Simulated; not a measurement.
Given:

```xyz
3
Lattice="-0.0456 2.7322 2.7322 2.7322 -0.0456 2.7322 2.6866 2.6866 0.0000" Properties=species:S:1:pos:R:3 pbc="T T T"
Ce     0.0000     0.0000     0.0000
O      1.3433     1.3433     1.3691
O      4.0299     4.0299     4.0954
```

No spin polarisation.

Calculations: PBE (PAW; 420 eV plane waves; scalar-relativistic without spin-orbit coupling), earlier PAW set. Γ-centred 10×10×10 mesh, Fermi–Dirac width 0.05 eV.

Q: Predict the band gap and space group.

A: 
```json
{
  "band_gap": "1.86 eV",
  "space_group": "Immm (No. 71)"
}
```

The cells carry an imposed strain or load. No phonon test of stability was made. All final runs are without spin polarisation. The cell was made from CeO2 in the fluorite structure (space group Fm-3m, No. 225) by this change: tensor shear ε_xy = −1.67 %.
